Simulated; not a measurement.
# PBE against PBEsol: AlFe

Start from AlFe in the CsCl type structure (space group Pm-3m, No. 221; a = 2.8747 Å; ferromagnetic).

(Cell as relaxed with PBE.)

Levels (PAW): PBE (420 eV, scalar-relativistic without spin-orbit coupling); PBEsol (420 eV, scalar-relativistic without spin-orbit coupling).

Each level relaxes its own structure.

```csv
quantity,PBE,PBEsol
volume per atom,11.88 Å³,?
lattice parameter a,2.875 Å,?
band gap,zero,?
magnetic state,ferromagnetic,?
largest site moment,0.73 μB,?
```

What does PBEsol give?


- volume per atom, PBEsol: 11.52 Å³
- lattice parameter a, PBEsol: 2.845 Å
- band gap, PBEsol: zero
- magnetic state, PBEsol: ferromagnetic
- largest site moment, PBEsol: 0.70 μB

PBE's volume per atom lies 0.36 Å³ above PBEsol's (3.1 %); PBE's lattice parameter a lies 0.0293 Å above PBEsol's (1.0 %); the two agree on the band gap and magnetic state. Neither level is exact; PBEsol is the comparison here, not a measurement.

The magnetic state is the one reached from the starting moments; the real material's order can differ, and small cells can't hold many antiferromagnetic ones. No phonon test of stability was made.
